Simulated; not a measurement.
Consider NaNbO$_{3}$ in the cubic perovskite structure (space group Pm-3m, No. 221; a = 3.948 Å; a model cell).

All numbers come from r2SCAN, without spin-orbit coupling.

For the base:

The gap between the host's bands comes out as 2.09 eV and the gap character comes out as indirect, R → Γ.

Perturbation: electron doping at 7.0×10^21 cm⁻³ (0.431 per cell), with a uniform compensating background at fixed cell and a 300 K Fermi–Dirac width.

Question: What does the calculation give for the Fermi level from band edge after the change?

Answer: The Fermi level relative to the doped band's edge (positive inside the band; to 0.05 eV) comes out as +0.75 eV.

Question: Estimate the effect on the gap between the host's bands.

Answer: The gap between the host's bands increases by 0.42 eV (2.09 eV → 2.51 eV).

Question: What happens to the gap character?

Answer: The gap character is still indirect, R → Γ.

Charged cell with a jellium background: band edges are those of the host's band count, energies are not comparable with the neutral cell, and many-body gap narrowing is missing. Whether these cells are dynamically stable was not tested. Many cubic perovskites are stable only at high temperature; tilts and polar distortions were not tested.
